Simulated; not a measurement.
Consider the following.

```xyz
4
Lattice="3.7025 0.0000 0.0000 0.0000 3.7025 0.0000 0.0000 0.0000 3.7025" Properties=species:S:1:pos:R:3 pbc="T T T"
Fe     0.0000     1.8513     1.8513
Fe     1.8513     0.0000     1.8513
Fe     1.8513     1.8513     0.0000
Pt     0.0000     0.0000     0.0000
```

Spin-polarised, with starting moments of sign Fe+ Fe+ Fe+ Pt+.

Level of theory: Kohn–Sham DFT with the PBEsol functional, run with PAW and 420 eV plane waves, no spin-orbit coupling. Γ-centred 16×16×16 mesh, Fermi–Dirac width 0.1 eV.

Problem. What is the computed pressure?

Solution. -4.5 GPa.

Problem. What largest site moment does the calculation give?

Solution. 2.65 μB.

The magnetic state is the one reached from the starting moments; the real material's order can differ, and small cells can't hold many antiferromagnetic ones. The cells carry an imposed strain or load. Stability against distortions was not tested. The cell was made from Fe₃Pt in the Cu3Au type structure (space group Pm-3m, No. 221; ferromagnetic) by this change: isotropic strain +0.91 %.
